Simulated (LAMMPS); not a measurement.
Si (diamond structure) at 1520 K and zero pressure, started from the crystal, with several potentials, in cells of their own sizes.

The levels:
- MEAM AlSiMgCuFe.meam: classical MD, pair style meam, file AlSiMgCuFe.meam (LAMMPS); Jelinek, Groh, Horstemeyer, Houze, Kim, Wagner, Moitra and Baskes, Phys Rev B, 85, 245102 (2012)
- MEAM Si_1.meam.spline: classical MD, pair style meam/spline, file Si_1.meam.spline (LAMMPS); Lenosky, Sadigh, Alonso, Bulatov, de la Rubia, Kim, Voter and Kress, Modell Simul Mater Sci Eng, 8, 825 (2000)
- MEAM Si_2.meam.spline: classical MD, pair style meam/spline, file Si_2.meam.spline (LAMMPS); Du, Lenosky, Hennig, Goedecker, Wilkins, Phys Stat Sol, 248, 2050 (2011)
- MEAM library.meam-Si: classical MD, pair style meam, file library.meam (library.meam-Si) (LAMMPS); Baskes, Phys Rev B, 46, 2727-2742 (1992)
- SNAP Si_Zuo_JPCA2020.quadratic.snap: MD with a machine-learned potential, pair style snap, file Si_Zuo_JPCA2020.quadratic.snap (LAMMPS); Y. Zuo, C. Chen, X, Li, Z. Deng, Y. Chen, J. Behler, G. Csányi, A. V. Shapeev, A. P. Thompson, M. A. Wood, S. P. Ong, "Performance and Cost Assessment of Machine Learning Interatomic Potentials" J. Phys. Chem. A 124, 4, 731-745 (2020)
- SNAP Si_Zuo_JPCA2020.snap: MD with a machine-learned potential, pair style snap, file Si_Zuo_JPCA2020.snap (LAMMPS); Y. Zuo, C. Chen, X, Li, Z. Deng, Y. Chen, J. Behler, G. Csányi, A. V. Shapeev, A. P. Thompson, M. A. Wood, S. P. Ong, "Performance and Cost Assessment of Machine Learning Interatomic Potentials" J. Phys. Chem. A 124, 4, 731-745 (2020)
- Si.edip: classical MD, pair style edip, file Si.edip (LAMMPS); Justo, Bazant, Kaxiras, Bulatov and Yip, Phys Rev B, 58, 2539 (1998)
- Si.sw: classical MD, pair style sw, file Si.sw (LAMMPS); Stillinger and Weber,  Phys Rev B, 31, 5262, (1985)
- Si.tersoff: classical MD, pair style tersoff, file Si.tersoff (LAMMPS); Tersoff, Phys Rev B, 37, 6991 (1988)
- Si.tersoff.mod: classical MD, pair style tersoff/mod, file Si.tersoff.mod (LAMMPS); Kumagai, Izumi, Hara and Sakai, Comp Mat Sci, 39, 457 (2007)
- Si.tersoff.modc: classical MD, pair style tersoff/mod/c, file Si.tersoff.modc (LAMMPS)
- SiCGe.tersoff-Si(D)-Ge: classical MD, pair style tersoff, file SiCGe.tersoff (SiCGe.tersoff-Si(D)-Ge) (LAMMPS); Tersoff, Phys Rev B, 39, 5566 (1989)
- SiC_1994.tersoff: classical MD, pair style tersoff, file SiC_1994.tersoff (LAMMPS); Tersoff, Phys Rev B, 49, 16349 (1994)
- SiC_Erhart-Albe.tersoff: classical MD, pair style tersoff, file SiC_Erhart-Albe.tersoff (LAMMPS); Erhart and Albe, Phys Rev B, 71, 035211 (2005)

| potential | state | volume | first peak of g(r) | coordination number | mean phonon frequency | rough cost (ms per atom and simulated ps) |
|---|---|---|---|---|---|---|
| Si.edip | crystal; no diffusion seen in 30 ps | 20.0834 ± 0.0006 Å³/atom | 2.36 Å, height 4.2 | 4.00 (counted to 2.90 Å) | 11.0 THz | 0.3 to 1 |
| MEAM AlSiMgCuFe.meam | crystal; no diffusion seen in 30 ps | 21.413 ± 0.002 Å³/atom | 2.39 Å, height 5.7 | 4.00 (counted to 3.06 Å) | 13.7 THz | 1 to 3 |
| MEAM Si_1.meam.spline | crystal; no diffusion seen in 30 ps | 19.469 ± 0.003 Å³/atom | 2.32 Å, height 3.7 | 4.00 (counted to 2.94 Å) | 9.4 THz | 10 to 30 |
| MEAM Si_2.meam.spline | crystal; no diffusion seen in 30 ps | 19.714 ± 0.003 Å³/atom | 2.32 Å, height 3.8 | 4.00 (counted to 2.98 Å) | 9.5 THz | 10 to 30 |
| MEAM library.meam-Si | crystal; no diffusion seen in 30 ps | 21.150 ± 0.002 Å³/atom | 2.38 Å, height 5.5 | 4.00 (counted to 3.10 Å) | 13.7 THz | 1 to 3 |
| SNAP Si_Zuo_JPCA2020.quadratic.snap | crystal; no diffusion seen in 9.0 ps | 20.739 ± 0.004 Å³/atom | 2.37 Å, height 3.4 | 4.00 (counted to 3.02 Å) | - | 300 to 1000 |
| SNAP Si_Zuo_JPCA2020.snap | crystal; no diffusion seen in 9.0 ps | 20.67 ± 0.01 Å³/atom | 2.35 Å, height 3.6 | 4.00 (counted to 2.98 Å) | 8.5 THz | 100 to 300 |
| Si.sw | crystal; no diffusion seen in 30 ps | 20.3150 ± 0.0009 Å³/atom | 2.36 Å, height 4.3 | 4.00 (counted to 2.98 Å) | 10.8 THz | 0.3 to 1 |
| Si.tersoff | crystal; no diffusion seen in 30 ps | 20.094 ± 0.002 Å³/atom | 2.35 Å, height 3.8 | 4.00 (counted to 2.94 Å) | 9.0 THz | 1 to 3 |
| Si.tersoff.mod | crystal; no diffusion seen in 30 ps | 20.562 ± 0.003 Å³/atom | 2.36 Å, height 4.2 | 4.00 (counted to 3.02 Å) | 10.3 THz | 1 to 3 |
| Si.tersoff.modc | crystal; no diffusion seen in 30 ps | 20.426 ± 0.001 Å³/atom | 2.36 Å, height 4.0 | 4.00 (counted to 2.94 Å) | 10.4 THz | 3 to 10 |
| SiCGe.tersoff-Si(D)-Ge | crystal; no diffusion seen in 30 ps | 20.596 ± 0.002 Å³/atom | 2.36 Å, height 4.0 | 4.00 (counted to 2.98 Å) | 10.4 THz | 1 to 3 |
| SiC_1994.tersoff | crystal; no diffusion seen in 30 ps | 20.591 ± 0.001 Å³/atom | 2.36 Å, height 4.0 | 4.00 (counted to 2.98 Å) | 10.5 THz | 1 to 3 |
| SiC_Erhart-Albe.tersoff | crystal; no diffusion seen in 30 ps | 20.567 ± 0.001 Å³/atom | 2.36 Å, height 4.3 | 4.00 (counted to 2.98 Å) | 11.4 THz | 1 to 3 |

Costs are rough: whole-run CPU time with set-up and analysis, from shared machines, in bands a factor of about three wide.

Caution (row MEAM AlSiMgCuFe.meam): this crystal lies over the melting point of about 1410 K that MEAM AlSiMgCuFe.meam gives, so it is superheated.

Caution (rows MEAM Si_1.meam.spline; MEAM Si_2.meam.spline; MEAM library.meam-Si; SNAP Si_Zuo_JPCA2020.quadratic.snap; SNAP Si_Zuo_JPCA2020.snap; Si.sw; Si.tersoff; SiCGe.tersoff-Si(D)-Ge; SiC_1994.tersoff): a run this short can hold a crystal over, or a liquid under, the potential's own melting point, which these runs don't give.

Caution: the potential MEAM library.meam-Si is a first-neighbour MEAM set with a 4 Å cutoff, used here without a parameter file and away from the static properties it was fitted to.

Caution (rows SNAP Si_Zuo_JPCA2020.quadratic.snap; SNAP Si_Zuo_JPCA2020.snap): enthalpy still drifts during the short constant-pressure average, though the crystal stays intact, so the volumes can be off by more than their statistical uncertainties.

States go by the mean squared displacement: a species diffuses where it passes 1.5 Å², still rises and gives D over 1e-6 cm²/s; a crystal has left its structure where atoms lie 0.35 Å off their sites on average or a cubic box changes its shape by 3 %, or the axial ratios of another lie 8 % off the starting cell's, which the potential's own relaxation can also do.

Uncertainties are statistical and leave out the potential's own error.
